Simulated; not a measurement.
```
CELL_PARAMETERS angstrom
     10.94434     0.00000     0.00000
     -5.47217     9.47808     0.00000
      0.00000     0.00000    29.72000
ATOMIC_POSITIONS crystal
  S  0.16712 0.50066 0.30313
  S  0.33353 0.83288 0.30313
  S  0.16639 0.99991 0.30308
  S  0.33193 0.33316 0.30280
  S  0.49934 0.66647 0.30313
  S  0.49934 0.16563 0.30220
  S  0.66629 0.50066 0.30220
  S  0.83352 0.83361 0.30308
  S  0.66684 0.99877 0.30280
  S  0.83437 0.33371 0.30220
  S  0.00123 0.66807 0.30280
  S  0.00009 0.16648 0.30308
  W  0.16666 0.66692 0.35625
  W  0.33355 0.99991 0.35585
  W  0.16655 0.16646 0.35618
  W  0.33308 0.49975 0.35625
  W  0.50025 0.83334 0.35625
  W  0.49974 0.33289 0.35506
  W  0.66636 0.66645 0.35585
  W  0.83354 0.00009 0.35618
  W  0.66711 0.16686 0.35506
  W  0.83314 0.50026 0.35506
  W  0.99991 0.83345 0.35618
  W  0.00009 0.33364 0.35585
  S  0.16607 0.49991 0.40926
  S  0.33384 0.83393 0.40926
  S  0.16738 0.99995 0.40917
  S  0.33447 0.33276 0.40879
  S  0.50009 0.66616 0.40926
  S  0.50158 0.16751 0.40796
  S  0.66592 0.49842 0.40796
  S  0.83258 0.83262 0.40917
  S  0.66724 0.00171 0.40879
  S  0.83249 0.33408 0.40796
  S  0.99829 0.66553 0.40879
  S  0.00005 0.16742 0.40917
  Se 0.14375 0.71431 0.51744
  Se 0.00000 0.00000 0.51691
  Se 0.28569 0.42944 0.51744
  Se 0.57056 0.85625 0.51744
  Se 0.42649 0.14243 0.51877
  Se 0.71595 0.57351 0.51877
  Se 0.85757 0.28405 0.51877
  In 0.09631 0.47694 0.55937
  In 0.95500 0.76401 0.55924
  In 0.23599 0.19099 0.55924
  In 0.52306 0.61937 0.55937
  In 0.38063 0.90369 0.55937
  In 0.66667 0.33333 0.55932
  In 0.80901 0.04500 0.55924
  In 0.09579 0.47664 0.65363
  In 0.95389 0.76311 0.65353
  In 0.23689 0.19077 0.65353
  In 0.52336 0.61914 0.65363
  In 0.38086 0.90421 0.65363
  In 0.66667 0.33333 0.65350
  In 0.80923 0.04611 0.65353
  Se 0.14302 0.71427 0.69531
  Se 0.00000 0.00000 0.69542
  Se 0.28573 0.42875 0.69531
  Se 0.57125 0.85698 0.69531
  Se 0.42787 0.14288 0.69460
  Se 0.71501 0.57213 0.69460
  Se 0.85712 0.28499 0.69460
```

Computed with PBE+D3(BJ) (plane waves to 420 eV, PAW). Spin–orbit coupling is left out; with elements this heavy it can move edges by tenths of an eV. Its k-point mesh 3×3×1, Fermi–Dirac width 0.01 eV. A dipole correction is on.

**Question.** Name the layers and their stacking, and give its binding, gap and band alignment.

**Answer.** InSe (√7×√7) on WS2 (√12×√12), twisted by 169.1° (WS2 trigonal-prismatic (1H); layers strained to one cell).
* **step of the vacuum level across the stack (top less bottom)**: +0.07 eV
* **in-plane strain of InSe against the same sheet relaxed alone**: +2.7 %
* **interaction energy of the frozen layers**: -20.1 meV/Å²
* **interaction energy without the D3 term at this geometry**: +4.0 meV/Å²
* **PBE gap over the mesh and listed points off it**: 1.02 eV
* **valence and conduction edges under the vacuum level of the lower face**: 5.49 and 4.48 eV
* **valence and conduction offsets, upper less lower, from the shift of the potential inside the sheets**: -0.11 and -0.87 eV
* **pair of offsets from the separate layers' vacuum levels**: -0.15 and -0.91 eV
* **alignment**: type II (staggered) by these offsets alone; in the stack itself the valence top at Γ is a mixed state spread over both layers, so a hole there is not confined to WS2
